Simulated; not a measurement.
System: fcc Yb. Method: r²SCAN (PAW).

Settings: plane-wave cutoff 600 eV, 12×12×12 k mesh, Fermi–Dirac smearing 0.1 eV, finite displacements, no spin polarisation, scalar-relativistic PAW data made under PBE.

The cell has the measured lattice parameters. Conventional cell: a = 5.4846 Å, b = 5.4846 Å, c = 5.4846 Å, α = 90.00°, β = 90.00°, γ = 90.00°.

```cif
data_Yb
_chemical_formula_sum 'Yb1'
_space_group_name_H-M_alt 'P 1'
_space_group_IT_number 1
_cell_length_a 3.87820
_cell_length_b 3.87820
_cell_length_c 3.87820
_cell_angle_alpha 60.000
_cell_angle_beta 60.000
_cell_angle_gamma 60.000
loop_
_space_group_symop_operation_xyz
  'x, y, z'
loop_
_atom_site_label
_atom_site_type_symbol
_atom_site_fract_x
_atom_site_fract_y
_atom_site_fract_z
_atom_site_occupancy
Yb1 Yb 0.00000 0.00000 0.00000 1
```

Harmonic phonon frequencies (cm⁻¹; i marks an imaginary mode):

```csv
q point,frequencies
X,66 66 80
L,…
```

Problem. Complete the blanks.

Solution. 
- L, frequencies: 39 39 74

No imaginary mode appears at these points.

Note: the cell isn't this level's own, so it is under some stress, which shifts stiffness and frequencies.
